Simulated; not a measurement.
W vacancy in the NiAs-type model of WN (P6_3/mmc) (start: the W site; 96-site cell, 4×4×3 shifted sampling), charge 0. Calculation: PBE, PAW (plane waves to 420 eV).

* **total energy of the defect cell**: -506536.6514 eV
* **total energy of the perfect cell**: -516920.6274 eV
* **μ(W) in bcc W, atoms added −1**: -10384.8208 eV
* **Δμ(W), N-rich**: -0.343 eV

Work out the formation energy.

E_f = E(defect) − E(perfect) − Σ n μ = 10383.976 − (10385.163) = -1.19 eV.

The perfect cell wasn't quite at rest, so part of this energy may be the host's own relaxation rather than the vacancy's. A negative value means that the model crystal, as calculated, would lower its energy by losing W under these conditions.
